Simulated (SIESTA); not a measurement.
Worked example: self-consistent single point of Al₂CdS₄ (P1, 7 atoms in the cell) in SIESTA.

Level of theory: GGA PBEsol, numerical atomic orbitals DZP, PseudoDojo PBEsol standard norm-conserving potentials (rewritten from UPF to PSML) in SIESTA.

The change in words: atoms moved at random. Reference geometry:
```
CELL_PARAMETERS angstrom
     -2.79486     2.79486     5.08607
      2.79486    -2.79486     5.08607
      2.79486     2.79486    -5.08607
ATOMIC_POSITIONS crystal
  Al 0.75000 0.25000 0.50000
  Al 0.50000 0.50000 0.00000
  Cd 0.00000 0.00000 0.00000
  S  0.60110 0.14559 0.01519
  S  0.85441 0.86960 0.45551
  S  0.13040 0.58591 0.98481
  S  0.41409 0.39890 0.54449
```

Reference input (self-consistent single point, DFT, GGA PBEsol, numerical atomic orbitals DZP, PseudoDojo PBEsol standard norm-conserving potentials (rewritten from UPF to PSML)): XC.functional = GGA; XC.authors = PBEsol; potentials = PseudoDojo PBEsol standard; PAO.BasisSize = DZP; PAO.EnergyShift = 0.01 Ry; MeshCutoff = 400 Ry; kgrid.MonkhorstPack = 6 6 6; OccupationFunction = FD; ElectronicTemperature = 10 K; MaxSCFIterations = 150; SCF.Mixer.Method = Broyden; SCF.Mixer.Weight = 0.25. This run's input differs from it in these lines:

```diff
@@ -19,9 +19,9 @@
 %block AtomicCoordinatesAndAtomicSpecies
-     0.000000000    2.794855000    2.543035000  1
-     0.000000000    0.000000000    5.086070000  1
-     0.000000000    0.000000000    0.000000000  2
-    -1.230630554    1.315538248    3.720460205  3
-     1.315538249    1.230630554    6.451679795  3
-     4.025485554    1.479316751   -1.365609795  3
-     1.479316752    1.564224446    1.365609795  3
+     0.027822782    2.823929877    2.517070613  1
+     0.045173241    0.000930687    5.079015621  1
+    -0.011551136   -0.016168236    0.111033994  2
+    -1.278629393    1.338461649    3.720724681  3
+     1.380116168    1.248266089    6.444203272  3
+     3.988249700    1.451728738   -1.446493566  3
+     1.438525843    1.537418992    1.375695472  3
 %endblock AtomicCoordinatesAndAtomicSpecies
```

Output (repeated stretches shortened):

```
        iscf     Eharris(eV)        E_KS(eV)     FreeEng(eV)     dDmax    Ef(eV) dHmax(eV)
   scf:    1    -6080.748415    -6091.068336    -6091.068336  1.753614 -5.053364 17.644330
   scf:    2    -6099.453336    -6096.192911    -6096.192911  0.316752 -4.554717  5.063513
   scf:    3    -6096.849263    -6096.621137    -6096.621137  0.125006 -5.558859  0.686165
   scf:    4    -6096.639311    -6096.634909    -6096.634909  0.029494 -4.282271  0.235949
   scf:    5    -6096.637404    -6096.637060    -6096.637060  0.011380 -4.217861  0.130746
   scf:    6    -6096.637873    -6096.637546    -6096.637546  0.005132 -4.255599  0.007944
   scf:    7    -6096.637562    -6096.637554    -6096.637554  0.000608 -4.257352  0.002889
   scf:    8    -6096.637556    -6096.637555    -6096.637555  0.000250 -4.258179  0.000852
   scf:    9    -6096.637556    -6096.637556    -6096.637556  0.000101 -4.258304  0.000551
   scf:   10    -6096.637556    -6096.637556    -6096.637556  0.000067 -4.258401  0.000366
SCF Convergence by DM+H criterion
max |DM_out - DM_in|         :     0.0000666687
max |H_out - H_in|      (eV) :     0.0003660655
SCF cycle converged after 10 iterations

Using DM_out to compute the final energy and forces

siesta: E_KS(eV) =            -6096.6376

siesta: E_KS - E_eggbox =     -6096.6376

siesta: Atomic forces (eV/Ang):
     1   -0.811090   -1.136505    0.251879
     2   -0.614833    0.032943   -0.249156
     3    0.186743    0.315104   -0.819034
     4    0.182657   -0.032766    0.065079
     5   -1.043483    0.059313   -0.037256
     6    1.268802    0.798647    1.055221
     7    0.831482   -0.036108   -0.265966
   Tot    0.000279    0.000628    0.000767
   Max    1.268802
   Res    0.636813    sqrt( Sum f_i^2 / 3N )
   Max    1.268802    constrained

   [... lines left out ...]
siesta: FreeEng =     -6096.637556
   [... lines left out ...]
siesta:     0.000584   -0.005426   -0.004782
siesta:    -0.005426   -0.000462   -0.008354
siesta:    -0.004782   -0.008354    0.004515

siesta: Cell volume =        158.913534 Ang**3

siesta: Pressure (static):
siesta:                Solid            Molecule  Units
siesta:          -0.00001684         -0.00001305  Ry/Bohr**3
siesta:          -0.00154591         -0.00119836  eV/Ang**3
siesta:          -2.47682321         -1.91999109  kBar
```

The run converged in 10 iterations. Against the reference run the free energy goes up by 29.7 meV/atom, the pressure goes from -0.77 to -0.25 GPa, the largest force goes from 0.441 to 1.833 eV/Å and the gap on the mesh goes from 2.903 to 2.794 eV.

The starting cell comes from a database of computed structures (which also holds hypothetical and non-ambient phases and stackings), without a prior relaxation at this level. For this run, on top of that: atoms moved at random. Values carry the incompleteness of an atom-centred basis. Forces in this geometry exceed 1 eV/Å.
